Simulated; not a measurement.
A 97-atom cell of B on the Si site + 1 H in alpha cristobalite, charge 0, off equilibrium (a step of a relaxation). All values below come from PBE, PAW (plane waves to 420 eV). 2×2×2 shifted k-points, no spin polarisation. The relaxation began from host sites, with small random moves. Other starts of this defect can end lower.

```
97
Lattice="10.166 0.000 0.000 0.000 10.166 0.000 0.000 0.000 14.198" Properties=species:S:1:pos:R:3 pbc="T T T"
B      1.044     4.304     2.072
Si     1.476     1.393     0.021
Si     3.524     3.624     3.480
Si     3.999     1.093     5.289
O      0.467     1.220     5.861
O      1.201     0.389     1.234
O      1.327     2.973     0.536
O      2.029     3.833     2.920
O      3.005     1.349     6.548
O      3.698     2.097     4.046
O      3.803     4.620     4.745
O      4.650     3.859     2.321
Si     1.028     4.040     8.873
Si     1.481     1.500     7.093
Si     3.572     3.581    10.641
Si     4.035     1.030    12.408
O      0.471     1.210    12.957
O      1.233     0.478     8.335
O      1.292     3.021     7.638
O      2.045     3.758    10.114
O      2.991     1.303    13.646
O      3.744     2.053    11.187
O      3.842     4.584    11.890
O      4.591     3.838     9.407
Si     1.021     9.040     1.807
Si     1.476     6.458     0.098
Si     3.576     8.684     3.562
Si     4.019     6.121     5.317
O      0.470     6.321     5.869
O      1.251     5.462     1.336
O      1.297     8.001     0.599
O      2.042     8.835     3.045
O      3.014     6.391     6.566
O      3.770     7.169     4.101
O      3.836     9.724     4.778
O      4.577     8.957     2.310
Si     1.061     9.120     8.872
Si     1.492     6.577     7.101
Si     3.598     8.648    10.651
Si     4.010     6.106    12.449
O      0.462     6.215    13.041
O      1.221     5.562     8.345
O      1.324     8.101     7.638
O      2.080     8.847    10.107
O      2.987     6.333    13.688
O      3.751     7.132    11.212
O      3.854     9.674    11.890
O      4.629     8.921     9.423
Si     6.168     4.036     1.779
Si     6.568     1.499     0.003
Si     8.816     3.610     3.481
Si     9.123     1.066     5.278
O      5.528     1.264     5.822
O      6.293     0.478     1.233
O      6.400     3.022     0.525
O      7.280     3.781     2.937
O      8.079     1.344     6.495
O      8.944     2.070     4.019
O      8.993     4.593     4.773
O      9.888     3.942     2.312
Si     6.116     4.015     8.871
Si     6.561     1.493     7.055
Si     8.654     3.587    10.647
Si     9.099     1.037    12.413
O      5.543     1.227    12.963
O      6.314     0.451     8.286
O      6.385     3.003     7.633
O      7.128     3.743    10.114
O      8.091     1.312    13.652
O      8.854     2.060    11.183
O      8.917     4.593    11.891
O      9.673     3.859     9.413
Si     6.104     9.121     1.776
Si     6.558     6.580     0.008
Si     8.638     8.659     3.559
Si     9.119     6.109     5.321
O      5.545     6.272     5.863
O      6.309     5.566     1.246
O      6.369     8.106     0.535
O      7.117     8.850     3.015
O      8.090     6.356     6.557
O      8.821     7.141     4.102
O      8.917     9.699     4.773
O      9.657     8.906     2.321
Si     6.145     9.101     8.856
Si     6.570     6.542     7.093
Si     8.688     8.652    10.648
Si     9.119     6.107    12.455
O      5.533     6.297    12.976
O      6.298     5.538     8.343
O      6.402     8.069     7.629
O      7.169     8.837    10.095
O      8.075     6.402    13.662
O      8.883     7.139    11.214
O      8.946     9.681    11.883
O      9.709     8.934     9.418
H      1.659     3.108    -0.355
```

Q: Which atoms (counted from 1) feel the largest forces, and how much energy is released by the end of this relaxation?

A: 
```csv
atom,Fx,Fy,Fz,size (eV/Å)
H97,0.48,2.79,-0.89,2.96
O7,-0.06,-1.57,-0.25,1.59
Si2,-0.33,-1.18,0.50,1.32
Si3,0.46,-0.03,0.20,0.50
```
Relaxation lowers the energy by 0.83 eV.
